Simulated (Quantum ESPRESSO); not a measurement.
**Short convergence ladders for Zr2Au (I4mm, 3 atoms in the cell)**

```yaml
crystal:
  lattice:
    - [-1.65513, 1.65513, 5.84295]
    - [1.65513, -1.65513, 5.84295]
    - [1.65513, 1.65513, -5.84295]
  atoms:
    - { symbol: Zr, position: [0.66398, 0.66398, 0.00000] }
    - { symbol: Zr, position: [0.34030, 0.34030, 0.00000] }
    - { symbol: Au, position: [0.00000, 0.00000, 0.00000] }
```

Base method: PBEsol, GBRV 1.5 ultrasoft (PBESOL) pseudopotentials (plane waves; Quantum ESPRESSO 7.5).

Base settings: ecutwfc = 40 Ry; ecutrho = 320 Ry; occupations = smearing; smearing = fermi-dirac; degauss = 0.0073499 Ry; potentials = {Zr: zr_pbesol_v1.uspp.F.UPF, Au: au_pbesol_v1.uspp.F.UPF}; K_POINTS = automatic 5 5 5 0 0 0; conv_thr = 1e-10 Ry.

The count of work is k-points × plane waves × bands × iterations; it is no time. Core times come from one kind of shared machine, to one figure; runs under 30 s give none.

**The cutoff for other potential files**

Level: DFT, PBEsol, plane waves, PseudoDojo standard norm-conserving (PBESOL) pseudopotentials.

In this ladder: ecutrho = default; pseudopotentials = {Zr: Zr.upf, Au: Au.upf}.

The second cell is the first with its lattice scaled by 0.98.

The mesh stays at the base's, so the ladder's end is converged at best in this setting alone.

Only quantities that move along the ladder and can be compared are tabulated.

| ecutwfc | free energy less the last step's (meV/atom) | energy of the compressed cell less the first (meV/atom) | pressure (GPa) | largest difference of a force vector from the last step's (eV/Å) | count of work / last | core time / last (rough) |
|---|---|---|---|---|---|---|
| 36 Ry | 1988.59 | -11.18 | -59.96 | 0.079 | 0.12 | 0.08 |
| 56 Ry | 46.26 | -7.56 | -7.58 | 0.006 | 0.21 | 0.1 |
| 80 Ry | 0.82 | -7.55 | -4.60 | 0.000 | 0.35 | 0.2 |
| 160 Ry | 0.00 | -7.56 | -4.59 | 0.000 | 1.0 | 1 |

Coarsest ecutwfc that holds the free energy within 2 meV/atom of the last step, with all finer ones: 80 Ry, at 0.35 of the last step's count of work and about 0.2 of the last step's time; the step before is off by 46 meV/atom.

Coarsest ecutwfc that holds the forces within 0.005 eV/Å of the last step, with all finer ones: 80 Ry, at 0.35 of the last step's count of work and about 0.2 of the last step's time; the step before is off by 0.006 eV/Å.

Coarsest ecutwfc that holds the pressure within 0.2 GPa of the last step, with all finer ones: 80 Ry, at 0.35 of the last step's count of work and about 0.2 of the last step's time; the step before is off by 3.0 GPa.

The energy difference between the two cells stays within 1 meV/atom of the last step's from 56 Ry on, the total only from 80 Ry on: much of the error is common to both cells and cancels.

At the lowest cutoff the pressure lies 55.4 GPa under the last step's, the usual sign of Pulay stress in an incomplete plane-wave basis.

**The density cutoff**

The mesh stays at the base's, so the ladder's end is converged at best in this setting alone.

Only quantities that move along the ladder and can be compared are tabulated.

| ecutrho | free energy less the last step's (meV/atom) | pressure (GPa) | largest difference of a force vector from the last step's (eV/Å) | core time / last (rough) |
|---|---|---|---|---|
| 80 Ry | -5.46 | -4.29 | 0.010 | – |
| 160 Ry | 0.20 | -4.75 | 0.000 | 0.5 |
| 240 Ry | -0.02 | -4.75 | 0.000 | 0.6 |
| 320 Ry | -0.03 | -4.75 | 0.000 | 0.5 |
| 400 Ry | 0.00 | -4.75 | 0.000 | 0.9 |
| 640 Ry | 0.00 | -4.75 | 0.000 | 1 |

Coarsest ecutrho that holds the pressure within 0.2 GPa of the last step, with all finer ones: 160 Ry; the step before is off by 0.47 GPa.

Coarsest ecutrho that holds the forces within 0.005 eV/Å of the last step, with all finer ones: 160 Ry; the step before is off by 0.010 eV/Å.

Coarsest ecutrho that holds the free energy within 2 meV/atom of the last step, with all finer ones: 160 Ry; the step before is off by 5.5 meV/atom.

On the base run: the starting cell comes from a database of computed structures (which also holds hypothetical and non-ambient phases and stackings), without a prior relaxation at this level. Its lattice was rescaled by up to half a per cent. One atom was moved a little off its site on purpose. In the base run, with a pressure of about -5 GPa the cell is away from its equilibrium volume at this level. Without a gap this mesh is coarse (it stands for a supercell whose shortest vector is 17 Å).
